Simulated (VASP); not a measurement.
# YN: transverse stress against strain

YN (rock salt, Fm-3m, 14.750 Å³/atom and stress up to 0.16 GPa in the relaxed cell, cube axes along x, y and z) under a strain ε along a cube axis (axis z), the other axes held. PBE in VASP (plane waves, PAW), 600 eV, 12×12×12 Γ-centred mesh, Gaussian smearing 0.05 eV; ions are relaxed, or left where forces stay under 0.02 eV/Å, within the symmetry of each cell. Stress is positive for a compressed cell.

Here s stands for strain and y for stress xx.

```
strain (%)  stress xx (GPa)
----------  ---------------
-1.50                  1.10
-1.00                  0.68
-0.50                  0.26
0.00                  -0.16
0.50                  -0.56
1.00                  -0.96
1.50                  -1.34
3.00                      ?
```

Fit y of the 7 rows that show it with a straight line. Means: s 0, y -0.140. About the means, the sum of products is -5.7100 and the sum of squares of s is 7.0000; the slope is their ratio. Least squares gives y = -0.140 - 0.8157·s. Residuals (row less fit): 0.016, 0.004, -0.008, -0.020, -0.012, -0.004, 0.024; standard error 0.017 (degrees of freedom: 5). The slope gives the elastic constant C12 = 81.6 ± 0.6 GPa (± standard error of the fit, which holds the terms cut off).

**Question.** What does the fit predict for y at s = 3.00, and how far is the calculated value from it?

**Answer.** y = -0.140 - 0.8157 × 3.0 = -2.587 GPa. The calculation gives -2.46 GPa, 0.127 GPa above the prediction (3.6 % of the range of y in the table). The row lies outside the fitted rows, so this is an extrapolation. From the scatter of the fitted rows alone, a prediction at this place has a standard error of 0.027 GPa, so the miss is 4.7 times that.

A polynomial of degree 2 through the 12 other runs of the series gives -2.46 there, so most of the miss is curvature that the fit leaves out. Rows are the converged runs of the series near zero and its far end, less any whose ions stayed unrelaxed beside relaxed ones; series whose fitted rows scatter by over a few per cent of the range, as at a crossing or softening among them, aren't shown in this form. Most that stay on the fit to the last digits aren't either.
